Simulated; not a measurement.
How the lattice parameter c of MoSe₂ (P6₃/mmc, No. 194, stacked as in 2H-NbSe₂ with Mo directly above Mo, unlike the usual 2H-MoSe₂; start mp-1018807) moves with the method

No measured value is used here.

```csv
level (code),value (Å)
LDA,12.950
PBE,(withheld)
PBEsol,13.581
PBE-D3(BJ),12.823
PBE-D4,12.911
```

Question: Complete the blanks.

Answer: 
- PBE, value (Å): about 15.6. Without a dispersion term PBE hardly binds the layers, so the energy is nearly flat along c and the relaxation fixes this value only loosely.

LDA, PBE, PBEsol, PBE-D3(BJ), PBE-D4: the relaxation could not lower the start's symmetry, so the cell can be a saddle point above a distorted one. The program's density-functional and Hartree–Fock values are scalar-relativistic unless marked +SOC, with PAW data made under PBE.

A start named mp-… is a Materials Project structure, which can be a computed phase never made.
